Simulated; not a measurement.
Consider a (001) superlattice of 4 unit cells of SrTiO3 and 4 of SrZrO3 (both in the cubic perovskite type), in-plane lattice that of KTaO3; the last plane of SrZrO3 is replaced by that of SrTiO3, so both interfaces are alike; the cell holds Sr8O24Ti5Zr3 (SrZrO3 held in this type, which need not be the stable form; untilted and non-polar, as the cell's symmetry holds it, where a distortion can lie lower).

Levels used, each named beside its values: PBE (plane waves to 420 eV, PAW); HSE06 (plane waves to 420 eV, PAW). Geometries and values that name no level are of the first. No spin–orbit coupling; the runs are not spin-polarised; PBE gaps are too small against experiment. Its k-point mesh 6×6×1, Fermi–Dirac width 0.01 eV. HSE06 ran on meshes of its own (4×4×1); its edges and gaps are taken over the mesh and over extra points off it, mostly where PBE has its edges.

**Question.** Predict its period and gap.

**Answer.** 
```
Property                                                                                                                                                                                Result
-------------------------------------------------------------------------  -------------------------------------------------------------------------------------------------------------------
period                                                                                                                                                                                 32.18 Å
in-plane lattice vector                                                                                                                                                                4.025 Å
strain of bulk SrTiO3 held on this lattice, in plane and along the normal                                                                                                +2.24 %, then -1.30 %
strain of bulk SrZrO3 held on this lattice, in plane and along the normal                                                                                                -3.53 %, then +1.87 %
PBE gap of the superlattice over the mesh and listed points off it                                                                                                                     1.78 eV
band offsets                                                               not given, since the middle of a layer isn't like its bulk (the averaged potential bends, or planes rumple or pair)
HSE06 gap of the superlattice over the mesh and listed points off it                                                                                                                   3.22 eV
```
